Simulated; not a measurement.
(Ga,Sc)2O3: GaSc₃O₆

A 20-atom cell of (Ga,Sc)2O3 started in the corundum structure, site fractions Ga 0.250, Sc 0.750, short-range order 0.00 in the first shell of the mixed sites (0 is random, a negative value favours unlike neighbours), space group P2 at the end.

Values marked by level come from PBE (plane waves to 420 eV, PAW); HSE06 (plane waves to 420 eV, PAW). Geometries and values that name no level are of the first. Spin–orbit coupling is left out; PBE gaps are too small against experiment. Its k-point mesh 5×4×3, Fermi–Dirac width 0.01 eV. HSE06 ran on meshes of its own (3×3×2); its edges and gaps are taken over the mesh and over extra points off it, mostly where PBE has its edges.

| Property | Value |
|---|---|
| volume per atom | 11.45 Å³ |
| O–Sc bonds | 2.135 Å on average, from 2.054 to 2.270 (36) |
| Ga–O bonds | 2.064 Å on average, from 1.983 to 2.140 (12) |
| check of the structure type | not passed: over a tenth of the atoms count other neighbours than the ideal type within 1.2 times their shortest bond (scaled by covalent radii), so no mixing enthalpy is given |
| PBE gap over the mesh and listed points off it | 3.76 eV |
| HSE06 gap (3×3×2 mesh) | 5.50 eV |

```xyz
20
Lattice="2.6415 -4.5752 0.0000 2.6395 1.5239 4.7380 -5.2841 -3.0508 4.7418" Properties=species:S:1:pos:R:3 pbc="T T T"
Sc    -0.0227    -0.0109     2.0467
Sc     0.0200    -3.0429     6.7789
Sc    -2.6657    -1.5312     7.4439
Ga     0.0266    -3.0469     2.6635
Sc     0.0183     0.0128     5.0622
Sc    -2.6614    -4.5910     5.0719
Sc    -2.6278    -1.5093     4.4069
Ga     2.6229    -1.5479     4.4454
O      1.0268    -4.5230     3.5316
O     -1.6438    -3.1080     8.3209
O     -1.0573    -1.5045     5.9377
O      1.5377    -3.0700     1.1786
O     -1.8515    -5.9455     3.5564
O      0.8260    -1.4337     3.5545
O     -0.7641    -1.7273     1.1855
O     -0.7975    -4.7232     5.9254
O     -1.7731    -3.1827     3.5298
O      3.4011    -3.1522     3.5773
O      1.8873    -2.8681     5.9303
O     -3.4551    -2.8889     5.9131
```
